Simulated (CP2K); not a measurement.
A user runs CP2K on Sb2Te3 (R-3m, 5 atoms in the cell) and asks whether the run is sound. The aim is a self-consistent single point with DFT PBEsol, GPW, TZVP-MOLOPT-SR-GTH basis, GTH-PBE potentials (GTH_POTENTIALS).

Cell that was meant: a = 10.8800 Å, b = 10.8800 Å, c = 10.8800 Å, α = 22.82°, β = 22.82°, γ = 22.82°.

Part of the input:

```
    &END CELL
    &COORD
      SCALED
      Sb      18.69246590     3.77169312     2.23670369
      Sb      12.24508110     2.47076488     1.46522231
      Te      24.20996084     4.88499181     2.89691628
      Te       6.72758616     1.35746619     0.80500972
      Te       0.00000000     0.00000000     0.00000000
    &END COORD
    &KIND Sb
```

Output (repeated stretches shortened):

```
 GLOBAL| Method name                                                        CP2K
   [... lines left out ...]
                           28                28.000                        1.000

 Number of electrons:                                                         28
 Number of occupied orbitals:                                                 14
 Number of molecular orbitals:                                                20

 Number of orbital functions:                                                 85
 Number of independent orbital functions:                                     85
 SCF WAVEFUNCTION OPTIMIZATION

  Step     Update method      Time    Convergence         Total energy    Change
     1 NoMix/Diag. 0.30E+00      -     1.46117619       -26.2471855786 -2.62E+01
     2 Broy./Diag. 0.30E+00      -     0.22043212       -26.0791059066  1.68E-01
     3 Broy./Diag. 0.30E+00      -     0.13314448       -25.1159144112  9.63E-01
     4 Broy./Diag. 0.30E+00      -     0.11682557       -24.2568632138  8.59E-01
     5 Broy./Diag. 0.30E+00      -     0.01434969       -24.1428752149  1.14E-01
     6 Broy./Diag. 0.30E+00      -     0.01029432       -24.1574047252 -1.45E-02
   [... 9 lines left out ...]
    16 Broy./Diag. 0.30E+00      -     0.00000068       -24.1721197377 -5.75E-07
    17 Broy./Diag. 0.30E+00      -     0.00000014       -24.1721195005  2.37E-07
    18 Broy./Diag. 0.30E+00      -     0.00000016       -24.1721193504  1.50E-07
    19 Broy./Diag. 0.30E+00      -     0.00000002       -24.1721192846  6.58E-08
  *** SCF run converged in    19 steps ***

  Overlap energy of the core charge distribution:               1.52243515558185
  Self energy of the core charge distribution:                -76.89109917562422
  Core Hamiltonian energy:                                     21.44257146409830
  Hartree energy:                                              38.80293210880492
  Exchange-correlation energy:                                 -9.04888818092704
  Smearing free energy correction:                             -0.00007065654754
  Fermi energy:                                                 0.17725850980646

  Total energy:                                               -24.17211928461599

                     Mulliken Population Analysis

   [... lines left out ...]
 STRESS|                        x                   y                   z
 STRESS|      x        6.97718977488E+05  -1.00275984810E+06  -7.63224888185E+04
 STRESS|      y       -1.00275984810E+06   4.71121811072E+06   1.99620581860E+06
 STRESS|      z       -7.63224888185E+04   1.99620581860E+06   1.43500435492E+06
 STRESS| 1/3 Trace                                             2.28131381437E+06
```

Question: Is this run sound? If not, what is wrong?

Answer: The run is not sound. The fault is fractional and Cartesian coordinates mixed up. The same three numbers mean different points as fractional and as Cartesian coordinates. To fix it, make label and numbers agree, by changing either. The run converged in 19 iterations without an error; against the sound input the free energy rises by 61.7 eV/atom, the pressure goes from 0.18 to 228.1 GPa, the largest force goes from 0.288 to 723.5 eV/Å and no clean gap remains on the mesh (levels overlap or are partly filled), against 0.39 eV before.

An input that runs soundly differs in these lines (not the only fix; some lines may just follow from the change or write a value another way):
```diff
-      Sb      18.69246590     3.77169312     2.23670369
-      Sb      12.24508110     2.47076488     1.46522231
-      Te      24.20996084     4.88499181     2.89691628
-      Te       6.72758616     1.35746619     0.80500972
+      Sb       0.60420000     0.60420000     0.60420000
+      Sb       0.39580000     0.39580000     0.39580000
+      Te       0.78254300     0.78254300     0.78254300
+      Te       0.21745700     0.21745700     0.21745700
```

With that input, the run converged in 13 iterations: free energy E − TS -966.0152 eV; top of the valence band (on the code's own zero) 4.25 eV; gap on the k-point mesh 0.39 eV; pressure 0.18 GPa; largest force (vector length) 0.288 eV/Å (DFT PBEsol, GPW, TZVP-MOLOPT-SR-GTH basis, GTH-PBE potentials (GTH_POTENTIALS)).

On the sound input: the starting cell comes from a database of computed structures (which also holds hypothetical and non-ambient phases and stackings), without a prior relaxation at this level. Spin-orbit coupling is off. Values carry the incompleteness of an atom-centred basis. The potentials were made for another functional than the one used.
